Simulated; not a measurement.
## orthorhombic SnSe: the defect Sn vacancy (V_Sn)

The numbers are results of PBE-D3(BJ), PAW (plane waves to 420 eV), not measurements. The supercell holds 72 host sites (1×3×3 repeats of a cell of 8 atoms), with a 2×2×2 shifted k-point sampling for the final energies. Site at the start: the Sn site. Energies of charged states are corrected for periodic images (point charge plus alignment at distant sites). Dielectric constants: PBE linear response of the host. Host gap at this level: 0.42 eV. These values are not converged in cell size to better than tenths of an eV. Levels are measured in PBE's own, too narrow, gap. Spin–orbit coupling is left out, which matters for these heavy elements. Each state is the lowest found from its start.

Formation energies E_f are given with the Fermi level at the valence-band maximum. Chemical conditions: Se-rich (Δμ(Sn) = -0.92 eV; only phases computed here count, gases as isolated molecules at 0 K); Sn-rich (Δμ(Sn) = 0.00 eV; only phases computed here count, gases as isolated molecules at 0 K). Reference phases: Sn: beta tin.

Charges with a result: +1, 0, −1, −2. Others weren't obtained, and one of them could lie lower, also by skipping a charge.

```tsv
charge	moment (μB)	largest move off a lattice site (Å)	image correction with alignment (eV)	E_f, Se-rich (eV)	E_f, Sn-rich (eV)
+1†	quenched	0.37	-0.23	–	–
0†	not spin-polarised	0.25	0.00	1.19	2.11
−1†	quenched	0.14	0.27	–	–
−2†	not spin-polarised	0.14	0.58	–	–
```

† Not settled in this cell, so no level is given: charge +1: a level filled in part, carriers not clearly localised, level within 0.1 eV of a band edge or past it; charge 0: carriers not clearly localised, level within 0.1 eV of a band edge or past it; charge −1: a level filled in part, carriers not clearly localised, level within 0.1 eV of a band edge or past it; charge −2: carriers not clearly localised.

Starting moments that weren't kept: charge +1 began with 1 μB and ended with 0.0; charge −1 began with 1 μB and ended with 0.0.

Flagged in the runs: a host whose relaxation on this sampling wasn't shown to rest, a strain field that reaches the edge of the cell.

All states together cost around 9 core-hours (rough).
